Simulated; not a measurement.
**Mg on the Ga site (Mg_Ga) in metastable alpha Ga2O3**

Level of theory: PBE, PAW (plane waves to 420 eV). Cell: 120 sites, 2×2×1 repeats of a cell of 30 atoms; final energies on a 2×2×2 Γ-centred mesh. Site at the start: the Ga site. Finite-size correction: monopole term and site-potential alignment. Dielectric constants: PBE linear response of the host. Host gap at this level: 2.40 eV. A cell of this size leaves errors of a few tenths of an eV. Levels are measured in PBE's own, too narrow, gap. Spin–orbit coupling is left out. Each state is the lowest found from its start.

Formation energies E_f are given with the Fermi level at the valence-band maximum. Chemical conditions: Ga-rich (Δμ(Ga) = 0.00 eV, Δμ(Mg) = -2.38 eV, bounded by rock-salt MgO; only phases computed here count, gases as isolated molecules at 0 K); O-rich (Δμ(Ga) = -4.48 eV, Δμ(Mg) = -5.37 eV, bounded by rock-salt MgO; only phases computed here count, gases as isolated molecules at 0 K). Reference phases: Ga: alpha gallium, Mg: hcp Mg.

Charges with a result: +1, 0, −1. Others weren't obtained, and one of them could lie lower, also by skipping a charge.

```tsv
charge	moment (μB)	point group	largest move off a lattice site (Å)	image correction with alignment (eV)	E_f, Ga-rich (eV)	E_f, O-rich (eV)
+1*	not spin-polarised	–	0.08	–	–	–
0*	quenched	–	0.08	–	–	–
−1	not spin-polarised	C3	0.07	0.17	2.74	1.25
```

* At this level the carrier isn't localised at the defect: at charge +1 holes occupy the valence band; at charge 0 holes occupy the valence band. This cell gives such a state no level. It doesn't show that the acceptor is shallow: PBE spreads holes out too much, and can miss a hole trapped on an oxygen next to Mg (a small polaron), which would make the level deep.

Point groups are those of the whole cell at tolerances of 0.03 and 0.1 Å ("near" where only the looser one holds); none is given for unsettled states.

Starting moments that weren't kept: charge 0 began with 1 μB and ended with 0.0.

Flagged in the runs: a host whose relaxation on this sampling wasn't shown to rest.
